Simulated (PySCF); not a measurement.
PySCF 2.14.0, HF/def2-svp: Ba(Cl)(OMe)(OH2)2 (C[O][Ba](<-[OH2])(<-[OH2])[Cl]), 13 atoms. The geometry is a generated start, not checked to be a minimum at this level.

- task: energy
- method: hf
- basis: def2-svp
- mol.max_memory: 7000 MB
- mf.init_guess: minao (default)
- mf.DIIS: CDIIS (default)
- mf.diis_space: 8 (default)
- mf.conv_tol: 1e-09 (default)
- effective core potentials: those of the basis set, past Kr
- basis functions (reference run): 132

```xyz
13

Ba    -0.6506    -0.4757     0.8922
Cl     1.4195     0.4815     2.4309
O     -0.2235     0.0568    -1.0940
C      0.1773     0.1814    -2.4120
H      0.2360     1.2433    -2.6966
H      1.1692    -0.2629    -2.5779
H     -0.5286    -0.3158    -3.0936
O     -1.3479     1.8831     0.3134
H     -0.9642     1.3431    -0.4379
H     -0.6778     2.5642     0.4384
O      0.1192    -2.1761     2.5644
H      0.7216    -1.5013     2.9355
H      0.5499    -3.0218     2.7373
```

The reference run uses exact four-centre integrals. One run each, on a shared machine, so no times are given.

Measured:

```
setting                                                                                                           energy against the reference
----------------------------------------------------------------------------------------------------------------  ----------------------------
COSX exchange (sgx_fit, pjs) with fitted J, mf.with_df.grids_level_i = 1, mf.with_df.grids_level_f = 4                          −0.27 meV/atom
COSX exchange (sgx_fit, pjs) with fitted J, mf.with_df.grids_level_i = 1, mf.with_df.grids_level_f = 3                          −0.20 meV/atom
COSX exchange (sgx_fit, pjs) with fitted J, mf.with_df.grids_level_i = 1, mf.with_df.grids_level_f = 2 (default)                −0.24 meV/atom
```

Question: Estimate the difference from the reference for COSX exchange (sgx_fit, pjs) with fitted J, mf.with_df.grids_level_i = 1, mf.with_df.grids_level_f = 1.

Answer: energy against the reference: −2.0 meV/atom. Total energies are compared; such shifts often cancel in part in energy differences. sgx_fit (COSX, pjs=True) fits J as well, so its difference is the sum of the grid's shift in exchange and the fit's in Coulomb.
